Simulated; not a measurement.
Functionals compared on the (32-51) surface of hcp Zn in its 1x1 cell, outermost plane spacing 0.09 Å in the ideal cut, in the program (plane waves, PAW). The structure was relaxed with PBE; the other rows are single points on it. The outermost atoms moved far from their ideal sites and sank into the slab, so the work functions are those of a strongly rebuilt face, not of the ideal cut. Cutoff 420 eV (500 eV for r2SCAN).

Model: 42-atom slab, 10.5 Å thick at the start, 6x5x1 mesh, Fermi-Dirac 0.1 eV, dipole correction, all atoms relaxed; held to the start's symmetry, so lower structures may exist; no spin, no spin-orbit, no U. These notes are the PBE run's.

```json
[
 {"functional": "PBE", "work function of the top face (eV)": "4.09", "rough cost of the single point": "–"},
 {"functional": "LDA", "work function of the top face (eV)": "4.40", "rough cost of the single point": "around 17 core-minutes (rough)"},
 {"functional": "PBEsol", "work function of the top face (eV)": "4.19", "rough cost of the single point": "around 19 core-minutes (rough)"},
 {"functional": "RPBE", "work function of the top face (eV)": "3.95", "rough cost of the single point": "around 20 core-minutes (rough)"},
 {"functional": "r2SCAN", "work function of the top face (eV)": "4.17", "rough cost of the single point": "roughly 30 core-minutes"}
]
```

The program is a first-principles code.
